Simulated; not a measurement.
Starting geometry of a relaxation of a model of amorphous Si28C16N24CoH8, as a machine-learned potential (CHGNet) left it. It is a model cell: composition and starting density were chosen by hand, and all elements were melted together.

```
CELL_PARAMETERS angstrom
      9.86348     0.00000     0.00000
      0.00000     9.86348     0.00000
      0.00000     0.00000     9.86348
ATOMIC_POSITIONS crystal
  Si 0.37623 0.84900 0.85797
  Si 0.73055 0.80934 0.11279
  Si 0.19197 0.66748 0.08799
  Si 0.45572 0.02371 0.08770
  Si 0.77306 0.06540 0.43597
  Si 0.67962 0.55142 0.70044
  Si 0.43551 0.75698 0.48808
  Si 0.62333 0.27369 0.46935
  Si 0.21999 0.93337 0.56173
  Si 0.39021 0.03905 0.38824
  Si 0.44968 0.49486 0.92352
  Si 0.41129 0.52466 0.68730
  Si 0.19728 0.15638 0.16769
  Si 0.68046 0.48084 0.13899
  Si 0.71400 0.32288 0.70383
  Si 0.69274 0.76025 0.41507
  Si 0.50196 0.73132 0.16366
  Si 0.15436 0.43823 0.87206
  Si 0.42040 0.54939 0.29938
  Si 0.73115 0.81530 0.82048
  Si 0.70265 0.02597 0.70763
  Si 0.45645 0.27967 0.23398
  Si 0.43451 0.12755 0.79782
  Si 0.58983 0.94958 0.51764
  Si 0.89262 0.30977 0.94366
  Si 0.23160 0.35581 0.44672
  Si 0.65941 0.20981 0.98955
  Si 0.95792 0.62684 0.67087
  C  0.53809 0.61581 0.80552
  C  0.97262 0.02628 0.63261
  C  0.26072 0.21673 0.57935
  C  0.18811 0.25167 0.82874
  C  0.61708 0.18029 0.80068
  C  0.00001 0.79071 0.99952
  C  0.32826 0.51463 0.45379
  C  0.03180 0.90599 0.56705
  C  0.85593 0.94602 0.31258
  C  0.99196 0.50857 0.52525
  C  0.85557 0.84784 0.97271
  C  0.54379 0.76138 0.83611
  C  0.26432 0.31288 0.25795
  C  0.11651 0.80420 0.90719
  C  0.28202 0.21889 0.72705
  C  0.12851 0.82698 0.76555
  N  0.52894 0.69318 0.34459
  N  0.52492 0.18633 0.09526
  N  0.56387 0.88752 0.12029
  N  0.80291 0.66908 0.73563
  N  0.86937 0.33869 0.77535
  N  0.25559 0.87125 0.72383
  N  0.24322 0.78212 0.96326
  N  0.03742 0.74379 0.11856
  N  0.34479 0.61704 0.55289
  N  0.74374 0.35787 0.03665
  N  0.14085 0.50529 0.03402
  N  0.34660 0.65305 0.17197
  N  0.03998 0.79179 0.66321
  N  0.27409 0.09480 0.51643
  N  0.30409 0.51116 0.82406
  N  0.06120 0.42179 0.47470
  N  0.79178 0.82315 0.27810
  N  0.33156 0.03257 0.21288
  N  0.53322 0.43578 0.22472
  N  0.39871 0.01075 0.92063
  N  0.85616 0.08189 0.59502
  N  0.31671 0.86990 0.43268
  N  0.65526 0.64957 0.10509
  N  0.49952 0.18710 0.37721
  Co 0.09016 0.21512 0.97491
  H  0.22851 0.40007 0.19653
  H  0.98278 0.87723 0.47095
  H  0.04691 0.54810 0.77937
  H  0.02102 0.06328 0.72635
  H  0.87245 0.96004 0.97309
  H  0.75492 0.21651 0.37985
  H  0.94309 0.97416 0.24842
  H  0.04963 0.48391 0.07837
```

Method: PBE, scalar-relativistic without spin-orbit coupling (plane waves to 420 eV, PAW). Sampling: the zone centre alone; Fermi-Dirac width 0.01 eV; collinear spin, started from moments on atoms; no Hubbard U, moments started parallel, and no other order was tried (at the end a net moment of 1.0 μB). The cell may change its volume, not its shape.

Bonds are counted up to Si-Si 2.60 Å, Si-C 2.19 Å, Si-N 2.10 Å, Si-Co 2.61 Å, Si-H 1.70 Å, C-C 1.78 Å, C-N 1.66 Å, C-Co 2.22 Å, C-H 1.32 Å, N-N 1.70 Å, N-Co 2.36 Å, N-H 1.22 Å, Co-Co 2.77 Å, Co-H 1.73 Å, H-H 0.90 Å. Two cations that share two anions don't count as bonded, nor two that share one unless they lie closer than Si-Si 2.38 Å, Si-C 2.00 Å, Si-Co 2.54 Å, C-C 1.63 Å, C-Co 2.16 Å, Co-Co 2.70 Å.

### Question
What does the relaxation do?

### Answer
The energy falls by 110 meV/atom in 39 steps, and the largest force component goes from 3.13 to 0.016 eV/Å. Self-consistency was reached. The volume changes by +5.0 %, to 1007.8 Å³ (the energy change holds a step of up to some meV/atom where a fresh plane-wave basis is taken at the new cell). Stress components of up to 2.0 GPa stay. Mean coordination at one set of cut-offs (metal atoms count anions alone where O, N, F or Cl are present): Si 3.75 to 3.79, C 3.25 to 3.25, N 2.92 to 2.83, Co 0.00 to 0.00, H 1.12 to 1.00.

### Question
Which 12 atoms move most, and how (Å, apart from the cell's own change and a common shift)?

### Answer

```json
[
 {"atom": "N60", "dx": "-0.73", "dy": "1.26", "dz": "-0.51"},
 {"atom": "Si21", "dx": "0.31", "dy": "0.45", "dz": "0.99"},
 {"atom": "C38", "dx": "-0.28", "dy": "0.94", "dz": "-0.01"},
 {"atom": "Si18", "dx": "0.66", "dy": "-0.35", "dz": "0.57"},
 {"atom": "Si5", "dx": "-0.39", "dy": "-0.45", "dz": "0.70"},
 {"atom": "H75", "dx": "-0.05", "dy": "0.83", "dz": "-0.17"},
 {"atom": "Si11", "dx": "0.45", "dy": "0.70", "dz": "-0.11"},
 {"atom": "Si24", "dx": "-0.61", "dy": "-0.25", "dz": "0.42"},
 {"atom": "N66", "dx": "-0.47", "dy": "-0.60", "dz": "0.03"},
 {"atom": "H76", "dx": "-0.51", "dy": "0.15", "dz": "0.54"},
 {"atom": "Si14", "dx": "-0.45", "dy": "0.06", "dz": "-0.61"},
 {"atom": "Si15", "dx": "-0.61", "dy": "0.17", "dz": "-0.33"}
]
```
